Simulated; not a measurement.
Cl on the 1x1 (100) surface of fcc Cu, one in a 1x1 cell, energies for each (6.6 Å²). Energies are against ½ Cl2(g), without zero-point or thermal terms; each row is named by its start.

Calculation: PBE (plane waves to 420 eV, PAW).

Task: Which of these two sites binds more strongly at this full coverage? (The fourfold hollow is not compared.)
(A) top Cu
(B) bridge Cu-Cu (span 2.6 Å)

Result: A, top Cu. Adsorption energies: top Cu -0.07 eV; bridge Cu-Cu (span 2.6 Å) 0.03 eV. This order holds for a crowded layer with Cl atoms only 2.6 Å apart; at lower coverage, Cl on Cu(100) sits in the fourfold hollow.
